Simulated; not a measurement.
Response to strain in PtS2

Consider PtS₂ in the CdI2 type structure (space group P-3m1, No. 164; layered, stacked along the Cartesian z axis).

```cif
data_PtS2
_chemical_formula_sum 'Pt1 S2'
_space_group_name_H-M_alt 'P 1'
_space_group_IT_number 1
_cell_length_a 3.58364
_cell_length_b 3.58364
_cell_length_c 4.65679
_cell_angle_alpha 90.000
_cell_angle_beta 90.000
_cell_angle_gamma 120.000
loop_
_space_group_symop_operation_xyz
  'x, y, z'
loop_
_atom_site_label
_atom_site_type_symbol
_atom_site_fract_x
_atom_site_fract_y
_atom_site_fract_z
_atom_site_occupancy
Pt1 Pt 0.00000 0.00000 0.00000 1
S1 S 0.66667 0.33333 0.25897 1
S2 S 0.33333 0.66667 0.74103 1
```

Strains are applied to the cell and any free atomic positions relax.

Method: PBE-D3(BJ) (plane waves to 420 eV, PAW, no spin-orbit coupling).

Problem. Only one of these has a band gap. Which?
A. isotropic strain −2.00 %
B. isotropic strain −1.00 %
C. isotropic strain −3.00 %
D. isotropic strain +2.00 %

Solution. D, isotropic strain +2.00 %. Computed: isotropic strain −1.00 %: zero; isotropic strain −2.00 %: zero; isotropic strain +2.00 %: 0.18 eV; isotropic strain −3.00 %: zero

Spin-orbit coupling, missing from the scalar runs, can matter with Pt. No phonon test of stability was made. The final runs are not spin-polarised. A zero or small gap of PtS2 can be the functional's error rather than a property of the material.

The program is a code for electronic structure.
